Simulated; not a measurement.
Parameter sweep on GaN (P6_3mc, 12 atoms in the cell)

```
CELL_PARAMETERS angstrom
      3.13745     0.00000     0.00000
     -1.56873     2.71712     0.00000
      0.00000     0.00000    15.39536
ATOMIC_POSITIONS crystal
  Ga 0.00000 0.00000 0.00000
  Ga 0.00000 0.00000 0.50000
  Ga 0.66667 0.33333 0.83325
  Ga 0.33333 0.66667 0.33325
  Ga 0.66667 0.33333 0.16650
  Ga 0.33333 0.66667 0.66650
  N  0.00000 0.00000 0.87460
  N  0.00000 0.00000 0.37460
  N  0.66667 0.33333 0.70785
  N  0.33333 0.66667 0.20785
  N  0.66667 0.33333 0.04150
  N  0.33333 0.66667 0.54150
```

Base run A: PBE, PAW files, self-consistent single point.

Its settings: kpoints.mp_grid.grid = 12 12 3; hamiltonian.xc = pbe; hamiltonian.pseudopotentials = {kind: paw} (the program's default PAW files); scf.occupations.method = gaussian; scf.occupations.width = 0.2 eV.

The starting cell was generated: these elements placed on a structure prototype, without a prior relaxation; it need not be a known phase or ordering of this composition. Its lattice was rescaled by a random factor within 2.5 % of one. In the base run, with a pressure of about 15 GPa the cell is away from its equilibrium volume at this level. The program's pressure includes its estimate of the finite-basis (Pulay) stress.

Absolute energies have different zeros for different potentials, functionals, Hubbard and dispersion terms and are not compared across them.

Run A gave: pressure (GPa) 14.69; largest force (eV/Å) 0.114; gap on the mesh (eV) 2.062.

Runs:
- B: hamiltonian.xc: pbe → lda [LDA (PW92)]
- C: hamiltonian.xc: pbe → pbesol [PBEsol]
- D: hamiltonian.xc: pbe → rpbe [RPBE]
- E: hamiltonian.xc: pbe → revpbe [revPBE]
- F: hamiltonian.xc: pbe → blyp [BLYP]
- G: hamiltonian.xc: pbe → r2scan [r2SCAN]

Problem. What does run G change against A?

Solution. The pressure goes from 14.69 to 8.37 GPa, the largest force stays at 0.114 eV/Å and the gap on the mesh goes from 2.062 to 2.488 eV.

Problem. What does run C change against A?

Solution. The pressure goes from 14.69 to 8.05 GPa, the largest force goes from 0.114 to 0.110 eV/Å and the gap on the mesh goes from 2.062 to 2.007 eV.

Problem. What does run E change against A?

Solution. The pressure goes from 14.69 to 17.93 GPa, the largest force hardly changes (0.114 to 0.118 eV/Å) and the gap on the mesh goes from 2.062 to 2.086 eV.

| run | pressure (GPa) | largest force (eV/Å) | gap on the mesh (eV) |
|---|---|---|---|
| A | 14.69 | 0.114 | 2.062 |
| B | 2.16 | 0.101 | 2.082 |
| C | 8.05 | 0.110 | 2.007 |
| D | 19.14 | 0.119 | 2.097 |
| E | 17.93 | 0.118 | 2.086 |
| F | 20.49 | 0.108 | 2.182 |
| G | 8.37 | 0.114 | 2.488 |

Keys are those of the program.
